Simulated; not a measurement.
**TiS2 (Fd-3m, No. 227, 12 atoms in the cell; start mp-9027; a measured phase of this formula has another space group): properties by level of theory**

```json
[
 {"level (code)": "LDA", "equilibrium lattice constant a (Å)": "9.500", "cohesive energy (eV/atom)": "(withheld)"},
 {"level (code)": "PBE", "equilibrium lattice constant a (Å)": "9.826", "cohesive energy (eV/atom)": "5.08"},
 {"level (code)": "PBEsol", "equilibrium lattice constant a (Å)": "9.618", "cohesive energy (eV/atom)": "5.53"},
 {"level (code)": "PBE-D3(BJ)", "equilibrium lattice constant a (Å)": "9.610", "cohesive energy (eV/atom)": "(withheld)"}
]
```

**Question.** Complete the blanks.

**Answer.** 
- LDA, cohesive energy (eV/atom): 6.10
- PBE-D3(BJ), cohesive energy (eV/atom): 5.46

Caveats: the relaxation could not lower the start's symmetry, so the cell can be a saddle point above a distorted one (LDA, PBE, PBEsol, PBE-D3(BJ)). The program's density-functional and Hartree–Fock values are scalar-relativistic unless marked +SOC, with PAW data made under PBE.

Free atoms are spin-polarised, in the lowest state found. For Ti this has a moment of about 4 μB under PBE, PBE-D3(BJ) and PBEsol and a fractional 3.3 μB under LDA, whereas the real atom's ground state is a triplet (3d²4s², two unpaired electrons). At levels without +SOC their spin–orbit coupling is left out.

The computed numbers hold no vibrational or temperature effects.

A start named mp-… is a Materials Project structure, which need not be a measured phase.
